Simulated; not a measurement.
Functionals compared on SiH3 on the 1x1 (110) surface of bcc Mo, one in a 2x2 cell, started at the site 'top Mo', in the program (plane waves, PAW). The structure was relaxed with PBE; the other rows are single points on it, each with its references at the same level. Cutoff 420 eV (500 eV for r2SCAN).

Set-up: 20 atoms, 6.5 Å thick at the start under the adsorbate (thin: gaps and levels are the slab's own); mesh 6x6x1; 0.1 eV smearing; dipole correction on; 8 atoms held, the rest relaxed; no symmetry held; spin-polarised, no spin-orbit, no U, no dispersion correction. The starting moment vanished. At the end it is bonded to 3 Mo. In PBE it is, or lies within 0.03 eV of, the lowest of the starts that converged. These notes are the PBE run's. r2SCAN: The program's check for a lower electronic state was not made. Adsorption energies are against SiH4(g) − ½ H2(g). A negative adsorption energy means that the adsorbate is more stable on the surface than in its reference.

| functional | adsorption energy (eV) | work function of the top face (eV) | change of the work function (eV) | magnetic moment of the cell (μB) | rough cost of the single point |
|---|---|---|---|---|---|
| PBE | -2.07 | 4.36 | -0.23 | 0.00 | – |
| RPBE | -1.69 | 4.29 | -0.15 | 0.00 | about 8 core-minutes (a rough figure) |
| r2SCAN | -2.26 | 4.40 | -0.23 | 0.00 | very roughly 23 core-minutes |

The program is an electronic-structure code.
